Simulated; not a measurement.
The parent structure is CdSe in the zinc blende structure (space group F-43m, No. 216; a = 6.196 Å).

Structures relaxed with PBE, spin-orbit coupling left out.

Base:

Simulated powder pattern, Mo Kα, λ = 0.71073 Å (kinematic, ideal powder, no thermal factors, no anomalous dispersion; the 10 strongest lines at most, above 2 %, up to 2θ = 40°):

```json
[
 {"2θ (°)": "11.40", "I/Imax (%)": "100", "hkl": "(111)"},
 {"2θ (°)": "13.17", "I/Imax (%)": "3.3", "hkl": "(200)"},
 {"2θ (°)": "18.67", "I/Imax (%)": "81", "hkl": "(220)"},
 {"2θ (°)": "21.93", "I/Imax (%)": "53", "hkl": "(311)"},
 {"2θ (°)": "26.52", "I/Imax (%)": "15", "hkl": "(400)"},
 {"2θ (°)": "28.95", "I/Imax (%)": "23", "hkl": "(331)"},
 {"2θ (°)": "32.64", "I/Imax (%)": "30", "hkl": "(422)"},
 {"2θ (°)": "34.68", "I/Imax (%)": "17", "hkl": "(511)"},
 {"2θ (°)": "37.86", "I/Imax (%)": "9.2", "hkl": "(440)"},
 {"2θ (°)": "39.67", "I/Imax (%)": "16", "hkl": "(531)"}
]
```

Modification: a fraction x = 0.5 of the Se sites is given to Ir, ordered in a cell of 8 atoms (starting symmetry I-42d) and fully relaxed.

Starting cell:

```xyz
8
Lattice="0.0000 -6.1238 0.0000 0.0000 0.0000 -6.1238 6.1238 3.0619 3.0619" Properties=species:S:1:pos:R:3 pbc="T T T"
Ir     4.5928    -1.5309    -1.5309
Se     4.5928     1.5309     1.5309
Se     1.5309    -1.5309    -4.5928
Ir     1.5309    -4.5928    -1.5309
Cd     0.0000     0.0000     0.0000
Cd     0.0000    -3.0619    -3.0619
Cd     3.0619    -3.0619     0.0000
Cd     3.0619     0.0000    -3.0619
```

After the change:

Simulated powder pattern, Mo Kα, λ = 0.71073 Å (kinematic, ideal powder, no thermal factors, no anomalous dispersion; the 10 strongest lines at most, above 2 %, up to 2θ = 40°):

```csv
2θ (°),d (Å),I/Imax (%),hkl
9.05,4.506,18,(101)
15.06,2.712,100,(220)
16.50,2.477,80,(112)
21.36,1.918,39,(400)
22.41,1.829,69,(312)
27.11,1.516,20,(332)
31.15,1.324,26,(512)
31.52,1.308,25,(204)
34.07,1.213,19,(620)
38.39,1.081,26,(424)
```

The indices refer to each structure's own conventional cell; one index is shown for lines that coincide. The space group is now I-42d (No. 122).

These are small ordered cells, not random alloys; other orderings at the same x differ. No phonon test of stability was made. The final runs are not spin-polarised. Cd2IrSe has a high density of states at the Fermi level and may be magnetic at this level. Under x(Ir) = 0.5, 8 atoms, I-42d the cell changed shape so far that it is another structure.
